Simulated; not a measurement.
Cells marked so need not be the phases stable at ambient conditions, and some may be hypothetical.

The gap is the functional's own, uncorrected, and κ follows it; spin-orbit coupling is left out. Mid-gap values are interpolated between the computed energies.

A. HgI (I4/mmm, not sure to be the ambient phase, 4 atoms a cell, 34.9 Å³ an atom), along the normal of (100)
B. Sr$_{3}$GaO$_{4}$F (I4/mcm, not sure to be the ambient phase, 18 atoms a cell, 14.5 Å³ an atom, -2 GPa at this level), along the normal of (110)
C. MgTe (Fm-3m, rock salt, not sure to be the ambient phase, 2 atoms a cell, 26.3 Å³ an atom), along the normal of (001)
D. NaLiCdS2 (P3m1, not sure to be the ambient phase, 5 atoms a cell, 21.1 Å³ an atom, -2 GPa at this level), along the normal of (001)

Put the candidates in order of mid-gap decay constant of the slowest evanescent state, highest first, for the program with PBEsol.

B (0.32 1/Å), A (0.20 1/Å), D (0.14 1/Å), C (0.08 1/Å)
